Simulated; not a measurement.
TaC, response to strain and stress

The reference is TaC in the rock salt structure (space group Fm-3m, No. 225; a = 4.462 Å; relaxed with 0.1 eV smearing). Axes: x, y, z lie along the cube axes.

Strains are applied to the cell and any free atomic positions relax; under biaxial strain the out-of-plane vector relaxes too; under stress the whole cell relaxes.

All numbers come from r2SCAN (PAW, scalar-relativistic without spin-orbit coupling).

Candidates:
(a) uniaxial stress, 3 GPa tension along x
(b) isotropic strain +2.12 %
(c) biaxial strain +3.53 %, plane normal [001], relaxed out of plane
(d) biaxial strain −4.86 %, plane normal [111], relaxed out of plane
(e) biaxial strain −1.86 %, plane normal [111], relaxed out of plane

Notes on the quantities. energy relative to the base: free energy F.

Q: Order them by energy relative to the base, highest first.

A: (d) biaxial strain −4.86 %, plane normal [111], relaxed out of plane (+119 meV/atom), (c) biaxial strain +3.53 %, plane normal [001], relaxed out of plane (+63 meV/atom), (b) isotropic strain +2.12 % (+44 meV/atom), (e) biaxial strain −1.86 %, plane normal [111], relaxed out of plane (+16 meV/atom), (a) uniaxial stress, 3 GPa tension along x (+0.5 meV/atom)

Stability under load was not tested beyond the relaxation. The final runs are not spin-polarised. An odd electron count without spin: TaC.
